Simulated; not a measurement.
Consider this model of amorphous silicon oxynitride (Si30N38O3). The frame is taken from the quench, at a set temperature of 300 K (mean kinetic temperature of the stretch 318 K), run with the CHGNet potential and a short-range wall. O and N atoms were pushed apart under 1.9 Å during the dynamics, to hinder bonds among them. The volume is set by the preparation, not predicted. It is a model cell: composition and starting density were chosen by hand, and all elements were melted together. The stretch lasted under a few ps.

```xyz
71
Lattice="9.3077 0.0000 0.0000 0.0000 9.3077 0.0000 0.0000 0.0000 9.3077" Properties=species:S:1:pos:R:3 pbc="T T T"
Si     0.5821     0.9363     0.1206
Si     7.3219     8.6578     7.9890
Si     5.9703     3.6006     8.2398
Si     1.5717     5.5794     6.3409
Si     7.0299     7.6750     2.1523
Si     2.4426     6.6963     1.4879
Si     2.2882     7.9022     8.2729
Si     6.5200     2.7849     5.3968
Si     8.5165     0.7709     5.6315
Si     8.5885     2.5626     7.7771
Si     6.3255     6.4267     8.2698
Si     6.4302     7.7392     5.4150
Si     2.3229     3.0082     8.0930
Si     7.1926     1.4717     0.7607
Si     3.6075     3.3007     6.1132
Si     3.4603     5.1729     3.8878
Si     4.7122     2.5616     3.3507
Si     9.2134     5.2884     2.3318
Si     3.1357     8.0038     5.2541
Si     2.2111     0.6465     6.1245
Si     6.3632     4.9683     3.3134
Si     4.3033     4.5215     1.0171
Si     4.1648     1.7706     0.5697
Si     4.4989     8.1149     0.2852
Si     0.1839     7.1338     9.0768
Si     4.4837     7.4900     3.2615
Si     2.5297     0.4510     2.6902
Si     7.7344     5.0029     6.1804
Si     0.1559     2.2854     2.7339
Si     7.2828     0.5601     3.4904
N      0.7972     2.3548     8.5264
N      1.2157     6.5996     7.7224
N      5.2844     3.2600     6.6673
N      5.8120     2.2055     0.0222
N      6.6371     6.2947     6.4856
N      3.1760     5.3441     2.1482
N      5.4867     5.0956     9.0388
N      4.8021     8.1484     4.8272
N      8.7174     1.3138     3.9945
N      7.0966     4.1975     4.6920
N      7.8322     7.1918     8.8917
N      2.8947     8.5115     6.7859
N      3.6286     0.1942     0.1140
N      7.6894     4.0543     7.7912
N      7.6135     5.8927     2.5040
N      2.5142     4.3148     6.9826
N      5.7032     8.1000     8.2772
N      5.4229     3.8145     2.3335
N      1.1151     1.1526     1.8590
N      3.8363     1.5219     2.2845
N      0.5905     3.9364     2.8584
N      3.3860     3.2816     0.1974
N      7.4607     8.8926     6.3386
N      0.6690     6.3574     1.2573
N      7.7869     2.1524     6.3136
N      3.6372     3.5442     4.4410
N      5.3281     7.5635     1.7472
N      2.9181     1.9129     6.8973
N      2.5239     6.2884     5.0365
N      4.9949     5.9080     3.8178
N      8.1635     0.8584     8.7336
N      3.2842     6.9568     0.0004
N      7.2777     8.1760     3.9202
N      2.7732     7.9549     2.6270
N      6.0333     1.6975     4.1151
N      7.1561     0.0932     1.7909
N      2.4182     0.1141     4.4959
N      1.0086     8.6839     9.0788
O      8.1686     2.5802     1.4840
O      0.5803     0.6290     6.4059
O      0.0095     5.2196     5.8480
```

Method: PBE, scalar-relativistic without spin-orbit coupling (plane waves to 420 eV, PAW). Sampling: the zone centre alone; Fermi-Dirac width 0.02 eV; no spin polarisation.

Task: What static pressure (without the ions' kinetic part) does the frame have on this sampling and cutoff?

Result: 22.6 kbar

Task: Give the DFT forces beside those of the CHGNet potential, and the mean absolute difference of the components.

Result: 
| atom | Fx | Fy | Fz | Fx CHGNet | Fy CHGNet | Fz CHGNet |
|---|---|---|---|---|---|---|
| Si1 | -0.04 | -0.88 | 2.56 | 0.43 | -0.92 | 1.78 |
| Si2 | -0.23 | 1.16 | 1.38 | -0.27 | 0.66 | 1.40 |
| Si3 | 0.40 | -0.10 | -0.71 | 0.44 | -0.11 | -0.52 |
| Si4 | -1.05 | 1.70 | 1.44 | -1.07 | 1.39 | 1.03 |
| Si5 | -0.69 | -0.59 | 1.40 | -0.40 | -0.60 | 1.17 |
| Si6 | -1.33 | 0.03 | -0.03 | -1.36 | 0.35 | -0.08 |
| Si7 | 1.30 | 0.12 | -2.41 | 0.74 | 0.23 | -1.70 |
| Si8 | -1.05 | -0.25 | 1.12 | -0.67 | -0.43 | 0.99 |
| Si9 | 0.28 | 0.72 | 0.47 | -0.55 | 0.65 | 0.07 |
| Si10 | -2.06 | -0.75 | -1.06 | -1.49 | -0.44 | -0.92 |
| Si11 | -0.05 | 0.36 | -0.64 | -0.12 | 0.90 | -0.53 |
| Si12 | 0.04 | 0.53 | -0.05 | 0.35 | 0.53 | -0.18 |
| Si13 | 0.26 | 0.83 | 1.29 | 0.14 | 0.49 | 0.99 |
| Si14 | -0.14 | -0.12 | 0.23 | 0.00 | -0.05 | 0.25 |
| Si15 | 1.80 | -0.29 | 0.39 | 1.26 | -0.32 | 0.74 |
| Si16 | -0.38 | 0.49 | 0.35 | -0.47 | 0.75 | -0.12 |
| Si17 | -0.29 | 0.03 | -1.35 | -0.14 | -0.03 | -0.96 |
| Si18 | -0.85 | 0.00 | -0.60 | -0.52 | 0.08 | -0.24 |
| Si19 | 0.09 | -2.02 | -1.13 | 0.30 | -1.87 | -1.24 |
| Si20 | -0.85 | -0.78 | -0.25 | -0.88 | -0.87 | -0.24 |
| Si21 | -1.08 | -0.45 | -0.16 | -0.52 | -0.17 | -0.08 |
| Si22 | 0.73 | 0.67 | 1.42 | 0.52 | 0.20 | 1.20 |
| Si23 | -0.01 | -2.38 | 0.05 | -0.17 | -1.75 | 0.04 |
| Si24 | 2.06 | 1.08 | -0.19 | 2.07 | 0.45 | -0.09 |
| Si25 | 1.15 | -1.53 | -1.15 | 1.39 | -0.98 | -0.70 |
| Si26 | 0.88 | -0.30 | -2.11 | 0.20 | -0.14 | -1.24 |
| Si27 | -0.09 | -1.85 | 0.84 | -0.29 | -1.17 | 0.65 |
| Si28 | 0.14 | -0.57 | -0.37 | 0.06 | -0.65 | -0.47 |
| Si29 | -1.57 | 2.15 | -1.21 | -1.23 | 1.32 | -0.89 |
| Si30 | -1.90 | -0.24 | -1.59 | -1.14 | -0.48 | -0.95 |
| N31 | 0.60 | 1.71 | -0.35 | 0.57 | 1.60 | -0.14 |
| N32 | -0.99 | 0.39 | 0.46 | -0.90 | 0.35 | 0.49 |
| N33 | 0.00 | -0.01 | -0.81 | 0.04 | 0.02 | -0.68 |
| N34 | 0.33 | -0.29 | 0.31 | 0.21 | -0.19 | 0.01 |
| N35 | 0.28 | -0.05 | 0.41 | 0.18 | 0.06 | 0.00 |
| N36 | 0.21 | -1.17 | -0.58 | 0.33 | -1.37 | -0.41 |
| N37 | -0.33 | -0.17 | 0.06 | -0.21 | -0.38 | 0.10 |
| N38 | -0.02 | 0.86 | 0.34 | 0.41 | 0.33 | 0.51 |
| N39 | 0.15 | -0.59 | -0.06 | 0.22 | -0.28 | -0.33 |
| N40 | 0.27 | 1.16 | 0.18 | 0.38 | 1.26 | 0.42 |
| N41 | -0.04 | 0.36 | 0.31 | -0.19 | 0.11 | 0.03 |
| N42 | -0.86 | 0.53 | 1.93 | -0.67 | 0.58 | 1.72 |
| N43 | -0.50 | 2.53 | 0.05 | -0.33 | 1.71 | -0.16 |
| N44 | -0.59 | 0.96 | 0.48 | -0.39 | 0.76 | 0.62 |
| N45 | -0.30 | 0.94 | -0.56 | -0.52 | 0.59 | -0.66 |
| N46 | -0.31 | 0.24 | -0.14 | -0.04 | -0.21 | -0.20 |
| N47 | -1.11 | -0.95 | 0.74 | -0.59 | -0.64 | 0.61 |
| N48 | -0.43 | -0.36 | -0.67 | -0.27 | 0.11 | -0.38 |
| N49 | 0.10 | -0.33 | -0.70 | -0.04 | -0.35 | -0.58 |
| N50 | 0.94 | 0.62 | 1.42 | 0.74 | 0.56 | 1.37 |
| N51 | 0.21 | -1.46 | 0.75 | 0.26 | -1.21 | 0.86 |
| N52 | -0.72 | -0.80 | -1.55 | -0.78 | -0.38 | -1.24 |
| N53 | -0.73 | -1.06 | -1.24 | -0.43 | -1.02 | -1.11 |
| N54 | 1.38 | 0.67 | 0.12 | 1.02 | 0.63 | -0.31 |
| N55 | 1.78 | -0.86 | 0.35 | 1.19 | -0.77 | -0.05 |
| N56 | 0.28 | -1.13 | -0.47 | 0.05 | -0.83 | -0.67 |
| N57 | 0.69 | 0.17 | 0.15 | 0.37 | 0.15 | 0.03 |
| N58 | 0.68 | 1.03 | -0.16 | 0.73 | 1.22 | -0.45 |
| N59 | 0.40 | -0.74 | -0.43 | 0.44 | -0.48 | -0.44 |
| N60 | 1.21 | 0.39 | 0.49 | 0.80 | 0.20 | 0.69 |
| N61 | -0.32 | 0.78 | 0.26 | -0.73 | 0.54 | 0.05 |
| N62 | -0.24 | -0.64 | 0.15 | -0.40 | -0.32 | 0.34 |
| N63 | -0.50 | -0.84 | -0.86 | -0.39 | -0.35 | -0.38 |
| N64 | 1.67 | 0.18 | -0.08 | 1.04 | 0.19 | -0.36 |
| N65 | -0.51 | 0.22 | 0.63 | -0.58 | 0.10 | 0.46 |
| N66 | 0.60 | 1.30 | 0.40 | 0.57 | 1.38 | 0.51 |
| N67 | -0.23 | 2.02 | -0.39 | -0.22 | 1.40 | -0.10 |
| N68 | -0.47 | -1.15 | -0.06 | -0.29 | -1.06 | -0.04 |
| O69 | 0.29 | -0.91 | 0.87 | 0.18 | -0.77 | 0.60 |
| O70 | 1.32 | -0.12 | 0.43 | 1.24 | -0.15 | 0.20 |
| O71 | 0.35 | -0.23 | -0.09 | 0.39 | -0.10 | -0.11 |
(forces in eV/Å)
Mean absolute difference 0.231 eV/Å against an r.m.s. DFT component of 0.90 eV/Å.
